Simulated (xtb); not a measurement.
xtb 6.7.1, GFN2-xTB: V(S)(NEt2)2(OSiH3) (CC[N](CC)[V](=[S])([O][SiH3])[N](CC)CC), 37 atoms. The geometry is a generated start, not checked to be a minimum at this level.

```
Item                                                                                                            Value
------------------------  -------------------------------------------------------------------------------------------
method                                                                                                       GFN2-xTB
--acc                                                                                                     1 (default)
--etemp (K)                                                                                             300 (default)
detailed input (--input)  none: ANC optimiser, Lindh (1995) Hessian, microcycle=20, maxdispl=1.0, hlow=0.01 (default)
basis functions                                                                                                    97
valence electrons                                                                                                  86
```

Charge 0 and multiplicity 1 are set for this test and not shown to be the ground state.

The structure is relaxed from this start with --opt LEVEL for the levels crude, sloppy, loose, lax, normal, tight, vtight, extreme, once each. Up to the end of the extreme run atoms move by at most 0.78 Å along an axis.

Choose the cheapest level whose final energy lies within 1 meV of that of extreme.

vtight: 83 cycles against 84, ending 0.0012 meV above.

```csv
level,cycles,energy above the extreme run (meV),gradient norm (eV/Å)
crude,1,11,0.13
sloppy,1,11,0.13
loose,1,11,0.13
lax,4,9.3,0.096
normal,11,6.2,0.031
tight,27,4.8,0.010
vtight,83,under 0.01,0.0019
extreme,84,—,0.0026
```
